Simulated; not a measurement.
Start from SiO₂ (space group P3_121, No. 152; a = 4.9494 Å, c = 5.4419 Å).

All numbers come from PBEsol (PAW; 420 eV plane waves; no spin-orbit coupling).

One change was made to it. Results:

```tsv
quantity	base	after
c/a ratio	1.100	1.213
lattice parameter a	9.353 bohr	7.768 bohr
```

Q: What was done to the base?
(A) pressure −2 GPa
(B) pressure 45 GPa
(C) pressure −1 GPa
(D) pressure 1.8 GPa

A: B, pressure 45 GPa. For comparison, the lattice parameter a in the other runs: pressure −1 GPa gives 9.473 bohr; pressure −2 GPa gives 9.629 bohr; pressure 1.8 GPa gives 9.185 bohr.

Load acts through the strain it causes; cell and atoms are relaxed under it. Whether these cells are dynamically stable was not tested. Competing high-pressure phases were not computed.
